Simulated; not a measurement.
The parent structure is KBr in the rock salt structure (space group Fm-3m, No. 225).

```
CELL_PARAMETERS angstrom
      0.00000     3.27453     3.27453
      3.27453     0.00000     3.27453
      3.27453     3.27453     0.00000
ATOMIC_POSITIONS crystal
  K  0.00000 0.00000 0.00000
  Br 0.50000 0.50000 0.50000
```

Cartesian axes are those of the cell as printed.

Computed with plane-wave PAW DFT at the PBEsol level (unnamed code 420 eV), without spin-orbit coupling.

Strains are applied to the cell and any free atomic positions relax.

One change was made to it. Results:

```csv
quantity,base,after
"pressure (mean of the normal stresses, compression positive)",0.01 GPa,-0.07 GPa
"valley order (the lowest conduction-band minima on the path, energy above the VBM, named in the base's zone)",Γ 4.34 eV; X along ⟨100⟩ 5.72 eV,Γ 4.33 eV; X along [100] 5.72 eV; X along [001] 5.73 eV
```

Problem. Name the change that was made.
A. uniaxial strain ε_zz = +2.50 %
B. uniaxial strain ε_zz = +0.50 %
C. uniaxial strain ε_zz = −2.50 %
D. uniaxial strain ε_zz = −3.00 %

Solution. B, uniaxial strain ε_zz = +0.50 %. For comparison, the valley order in the other runs: uniaxial strain ε_zz = −2.50 % gives Γ 4.39 eV; X along [001] 5.65 eV; X along [100] 5.68 eV; uniaxial strain ε_zz = −3.00 % gives Γ 4.40 eV; X along [001] 5.63 eV; X along [100] 5.67 eV; uniaxial strain ε_zz = +2.50 % gives Γ 4.27 eV; X along [100] 5.74 eV; X along [001] 5.77 eV.

The levels and masses belong to the bands next to the band gap. No phonon test of stability was made.
